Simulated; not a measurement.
Start from Hf in the hcp (Mg type) structure (space group P6_3/mmc, No. 194; a = 3.204 Å, c = 5.069 Å). Axes: x lies along a and z along c of the hexagonal cell.

All numbers come from PBE (PAW, no SOC), earlier PAW set.

Before the change:

| Item | Result |
|---|---|
| Shortest interatomic distance | 313.8 pm |
| Band gap | zero |

Modification: a free-standing slab of 2 layers (2 atoms, 1 a layer) is cut normal to the z axis, with 15 Å of vacuum and the in-plane cell held at bulk.

Estimate the effect on the excess energy per area of both faces.

The excess energy per area of both faces (slab less bulk energy over the cell's area: twice a surface energy) is 3.28 J/m² (uncertain by up to 0.04 J/m²).

Estimate the effect on the shortest interatomic distance.

The shortest interatomic distance falls by 21.2 pm to 292.6 pm.

What happens to the band gap?

The band gap remains zero.

The excess energy carries the mismatch between the slab's and the bulk's meshes. Stability against distortions was not tested. The final runs are not spin-polarised.
